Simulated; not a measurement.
A user runs the unnamed code on Zr₃Al (P6_3/mmc, 8 atoms in the cell) and asks whether the run is sound. The aim is a self-consistent single point with DFT, PBEsol, plane waves, default PAW files made with PBE.

Cell that was meant: a = 6.3544 Å, b = 6.3544 Å, c = 5.1879 Å, α = 90.00°, β = 90.00°, γ = 120.00°.

Part of the input:

Unnamed-code input:
```yaml
  xc: pbesol
  pseudopotentials: { kind: paw }
scf:
  occupations: { method: fixed }
output:
  forces: true
  eigenvalues: true
```

Output (repeated stretches shortened):

```
   [... lines left out ...]
PAW frozen core: Al, regenerated for the run's functional, and the local potential with it
Initial density: superposition of atomic densities (neutral atoms: chi_scale 0, normalization atom), corrected by the library's trained network
Initial wavefunctions: pseudopotential atomic-orbital guess
Eigensolver: davidson
Functional: x = pbesol(κ = 0.804, μ = 0.12345679012345678), c = pbesol(β = 0.046)
SCF iter   1: F=—  HF=-25822.716573 eV  |F-HF|=—  |Δ(HF+E_count)|=         —  Δρ=4.28e-3  dr2=2.62e-2  ethr=1.77e-3  ⟨swp⟩=4.8  Hψ=4794  notcnv=0  defer=128
all-band conjugate gradients solve this SCF's bands
   [... lines left out ...]
WARN: the bands overlap at the fill by count (39 filled at each k-point of a channel) …
SCF 1 converged in 6 iterations: F = -25822.711405 eV  dr2 = 2.28e-8
Free energy (F): -25822.711405 eV
Internal energy: -25822.711405 eV  (E = F + TS)
E sigma→0 (E₀):  -25822.711405 eV
Fermi energy:    11.748909 eV
--- Forces (eV/Å), atoms counted from 1 ---
  atom   1  Zr    -0.08712944    -0.05030421     0.00000000
  atom   2  Zr     0.08712944     0.05030421     0.00000000
  atom   3  Zr     0.00000000    -0.10060841     0.00000000
  atom   4  Zr    -0.00000000     0.10060841     0.00000000
  atom   5  Zr     0.08712944    -0.05030420     0.00000000
  atom   6  Zr    -0.08712944     0.05030420     0.00000000
  atom   7  Al     0.00000000    -0.00000000     0.00000000
  atom   8  Al    -0.00000000     0.00000000     0.00000000
--- Stress (GPa, compression-positive) ---
       -9.199968       0.000000       0.000000
        0.000000      -9.199968       0.000000
        0.000000       0.000000      -9.146416
  P = ⅓ Tr σ = -9.1821 GPa (-91.821 kbar)
  The stress holds the Pulay correction. Without it, at fixed plane waves, as pw.x and ABINIT print it: P = -9.2004 GPa
```

Problem. Can these results be used? Check the input.

Solution. The results are close to the sound ones and would serve for rough work. The doubtful point is fixed (insulator-type) occupations in a metal. A metal has bands that cross the Fermi level, so filling the same number of bands at every k-point puts electrons into the wrong states. The run converged in 6 iterations without an error; against the sound input the free energy goes up by 2.2 meV/atom (mostly because the smeared run's free energy holds a −TS term that fixed occupations lack: extrapolated to zero smearing, the sound run gives -25822.715 eV, against -25822.711 eV here), the pressure moves little (-9.26 to -9.18 GPa) and the largest force goes from 0.083 to 0.101 eV/Å. The full log also holds (shortened here): “WARN: iter 1: σ=0 fill of 39 bands saw a band overlap (occupied 11.7672 eV > unoccupied 11.6351 eV) — on an unconverged iterate often a transient of an (band_overlap_at_count)”.

The sound input it was made from differs as follows (other fixes are possible):
```diff
-  occupations: { method: fixed }
+  occupations: { method: gaussian, width: 0.1 }
```

With that input, the run converged in 7 iterations: free energy E − TS (on the zero of these files) -25822.7288 eV; Fermi level (on the code's own zero) 11.70 eV; pressure -9.26 GPa; largest force (vector length) 0.083 eV/Å (DFT, PBEsol, plane waves, default PAW files made with PBE).

On the sound input: the starting cell comes from a database of computed structures (which also holds hypothetical and non-ambient phases and stackings), without a prior relaxation at this level. Its lattice was rescaled by a random factor within 2.5 % of one. With a pressure of about -9 GPa the cell is away from its equilibrium volume at this level. The unnamed code's pressure includes its estimate of the finite-basis (Pulay) stress.
